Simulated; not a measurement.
## CsPbBr3: strain along the normal

CsPbBr3 (cubic perovskite, Pm-3m, 38.424 Å³/atom at rest) under an equal strain ε in the (001) plane with the normal axis free, as in a coherent film. LDA in a plane-wave DFT program (PAW, default set), 420 eV, 6×6×6 Γ-centred mesh, Fermi-Dirac smearing 0.05 eV; ions are relaxed within the symmetry of each cell.

Here s stands for strain and y for normal strain.

| strain (%) | normal strain (%) |
|---|---|
| -3.00 | ? |
| -1.20 | 0.28 |
| -0.60 | 0.14 |
| 0.00 | 0.00 |
| 0.60 | -0.14 |
| 1.20 | -0.27 |

The 5 complete rows are fitted with a straight line, y against s. Means: s 0, y 0.002. About the means, the sum of products is -0.82800 and the sum of squares of s is 3.6000; the slope is their ratio. Least squares gives y = 0.002 - 0.2300·s. Residuals (row less fit): 0.002, 0.000, -0.002, -0.004, 0.004; standard error 0.004 (degrees of freedom: 3). The slope, -0.23, is the elastic response of the normal axis, −2C12/C11 for this plane.

**Question.** Predict the withheld y at s = -3.00 from the fit, and compare with the calculation.

**Answer.** y = 0.002 - 0.2300 × (-3.0) = 0.692%. The calculation gives 0.72%, 0.028% above the prediction (2.8 % of the range of y with the withheld row included). The row lies outside the fitted rows, so this is an extrapolation. The fitted rows scatter by no more than rounding, so they can't show a slight curvature.

The primitive cell can neither tilt nor turn polar against its symmetry, as such crystals can under strain. CsPbBr3 is here the ideal cubic form; the compound distorts at low or room temperature. Rows are the converged runs of the series near zero and its far end; series whose fitted rows scatter by over a few per cent of the range, as at a crossing or softening among them, aren't shown in this form. Most that stay on the fit to the last digits aren't either.
